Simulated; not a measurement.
## CsCl-type CaO (model structure): properties by level of theory

| level (code) | equilibrium lattice constant a (Å) | formation enthalpy (eV/atom) |
|---|---|---|
| LDA | 2.848 | … |
| PBE | 2.934 | … |
| PBEsol | 2.888 | … |
| r²SCAN | 2.903 | -2.742 |
| HSE06 | … | -2.500 |

### Question
Some entries are withheld; supply them.

### Answer

- LDA, formation enthalpy (eV/atom): -2.895
- PBE, formation enthalpy (eV/atom): -2.455
- PBEsol, formation enthalpy (eV/atom): -2.582
- HSE06, equilibrium lattice constant a (Å): 2.907

Caveats: hybrids on metals are sensitive to the k mesh and can open a false gap (HSE06). The program's density-functional and Hartree–Fock values are scalar-relativistic unless marked +SOC, with PAW data made under PBE.

Static lattice: no zero-point or thermal effects.

A model structure was made by putting elements into a prototype or built by hand; it is no filed structure, need not be a known phase, and can be a saddle point held by its symmetry.
